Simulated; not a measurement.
## K, thickness series

Base system: K in the bcc (W type) structure (space group Im-3m, No. 229; a = 5.344 Å). Axes: x, y, z lie along the cube axes.

Free-standing slabs (1 atom(s) a layer) normal to [110] with 15 Å of vacuum; in-plane cell held at bulk.

All numbers come from an electronic-structure code, r2SCAN, PAW, cutoff 500 eV, scalar-relativistic without spin-orbit coupling.

Notes on the quantities. excess energy per area of both faces: slab less bulk energy over the cell's area: twice a surface energy; uncertain by up to 0.06 J/m²; layer's space group: with vacuum.

```tsv
change	excess energy per area of both faces	thickness between the outermost nuclei	layer's space group
1 layer	–	–	Cmmm (No. 65)
2 layers	0.23 J/m²	3.65 Å	Cmme (No. 67)
3 layers	0.23 J/m²	7.45 Å	Cmmm (No. 65)
4 layers	0.24 J/m²	11.23 Å	Cmme (No. 67)
5 layers	0.22 J/m²	14.99 Å	Cmmm (No. 65)
6 layers	0.23 J/m²	18.80 Å	Cmme (No. 67)
7 layers	0.22 J/m²	22.54 Å	Cmmm (No. 65)
```

Slab and bulk use different k-meshes, which limits the precision of the excess energy. No phonon test of stability was made.
